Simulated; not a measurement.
For TiC (model structure, started from the TiAs type, P6₃/mmc, No. 194, 8 atoms in the cell), PBEsol (plane waves, PAW) gives:

```
Item                        Result
------------------  --------------
lattice constant a         3.015 Å
c axis length             10.374 Å
formation enthalpy  -0.678 eV/atom
```

Q: What does PBE-D3(BJ) (plane waves, PAW) give for the same quantities?

A: 
- lattice constant a: 3.015 Å (hardly moves)
- lattice parameter c: 10.367 Å (shrinks by 0.1 %)
- formation enthalpy: -0.665 eV/atom (moves by +0.013 eV/atom)

Changes are worked out from the printed values.

Unless a cell is named, each level is at its own relaxed cell (PBEsol 10.21, PBE-D3(BJ) 10.20 Å³/atom).

The program's density-functional and Hartree–Fock values are scalar-relativistic unless marked +SOC, with PAW data made under PBE.

A model structure was made by putting elements into a prototype or built by hand; it is no filed structure, need not be a known phase, and can be a saddle point held by its symmetry.
